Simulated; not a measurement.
# AlN, response to strain

The parent structure is AlN in the zinc blende structure (space group F-43m, No. 216; a = 4.342 Å). Axes: x, y, z lie along the cube axes.

Strains are applied to the cell and any free atomic positions relax; under biaxial strain the out-of-plane vector relaxes too.

The values are results of plane-wave PAW DFT at the LDA level (unnamed code 420 eV), no SOC, not measurements.

Candidates:
(a) biaxial strain −0.50 %, plane normal [001], relaxed out of plane
(b) biaxial strain −1.00 %, plane normal [001], relaxed out of plane
(c) biaxial strain +1.00 %, plane normal [001], relaxed out of plane
(d) biaxial strain −2.00 %, plane normal [001], relaxed out of plane

Notes on the quantities. in-plane stress: mean in-plane stress (compression positive).

Problem. Order them by in-plane stress, lowest first.

Solution. (c) biaxial strain +1.00 %, plane normal [001], relaxed out of plane (-2.7 GPa), (a) biaxial strain −0.50 %, plane normal [001], relaxed out of plane (+1.4 GPa), (b) biaxial strain −1.00 %, plane normal [001], relaxed out of plane (+3.0 GPa), (d) biaxial strain −2.00 %, plane normal [001], relaxed out of plane (+6.2 GPa)

No phonon test of stability was made. This is not the structure that AlN has at room temperature and ambient pressure.
